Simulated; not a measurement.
**A constructed model of the (110) surface of bcc Ta, a layer of Ir in place of the second plane (bottom of the slab: a bare face, its two planes held)**

These are PBE (plane waves to 420 eV, PAW) values and carry that method's errors.

Set-up: 6 atoms, 11.4 Å thick at the start; mesh 14x14x1; 0.1 eV smearing; dipole correction on; 2 atoms held, the rest relaxed; symmetry of the start imposed; no spin, no spin-orbit, no U. It is one candidate, not shown to be the stable structure of the face.

```json
{
  "work_function_of_the_top_face": "4.57 eV",
  "energy_released_by_relaxation": "0.076 eV",
  "cost": "roughly 4 core-minutes"
}
```
